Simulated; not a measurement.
Start from HfS₂ in the CdI2 type structure (space group P-3m1, No. 164; layered, stacked along the Cartesian z axis).

```
HfS2
1.0
    3.60570     0.00000     0.00000
   -1.80285     3.12262     0.00000
    0.00000     0.00000     5.76762
Hf S
1 2
Direct
  0.00000   0.00000   0.00000
  0.33333   0.66667   0.25252
  0.66667   0.33333   0.74748
```

Cartesian axes are those of the cell as printed.

Method: DFT with PBE-D3(BJ), PAW potentials and a 420 eV plane-wave cutoff, no spin-orbit coupling.

Modification: the cell is compressed by 3.00 % along z with no lateral relaxation; the atoms relax in the strained cell.

Problem. How does this affect the largest internal atomic displacement?

Solution. The largest internal atomic displacement is 0.036 Å.

Problem. Estimate the effect on the stress.

Solution. The stress (xx, yy, zz, yz, xz, xy; compression positive) amounts to (0.34, 0.34, 1.66, 0.00, 0.00, 0.00) GPa.

Problem. How does this affect the hole mass?

Solution. The hole mass amounts to 0.20 mₑ along z, 2.9 mₑ across (at Γ).

Problem. What happens to the energy relative to the base?

Solution. The energy rises by 3.1 meV/atom.

Spin-orbit coupling, missing from the scalar runs, can matter with Hf. The levels and masses belong to the bands next to the band gap. Masses are band curvatures over ±0.01 Å⁻¹ around the edge. No phonon test of stability was made.
